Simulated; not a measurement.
Seebeck coefficient (μV/K, mean over directions) of p-type LiCl (Fm-3m) against carrier density, PBEsol, rigid bands. Computed gap 6.35 eV; densities at which minority carriers matter at this gap, or further valleys turn the trend, are left out. Conductivity mass 1.67 mₑ (harmonic mean over directions), N_v = 8.8e20 cm⁻³ at 300 K.

```tsv
hole density	300 K	500 K
1e16 cm⁻³	1163	1219
1e17 cm⁻³	964	1021
1e18 cm⁻³	766	822
3e18 cm⁻³	[?]	727
1e19 cm⁻³	568	[?]
3e19 cm⁻³	473	529
1e20 cm⁻³	370	426
3e20 cm⁻³	276	332
1e21 cm⁻³	177	231
```

Some entries are withheld; supply them.


- 3e18 cm⁻³, 300 K: 671
- 1e19 cm⁻³, 500 K: 624

Rigid bands with a gap fixed in temperature, one relaxation time for all states, no polarons or phonon drag, and whether or not such doping can be reached. Spin-orbit coupling is left out; where it splits the top of the valence band, N_v and the p-type Seebeck coefficient come out somewhat high without it.
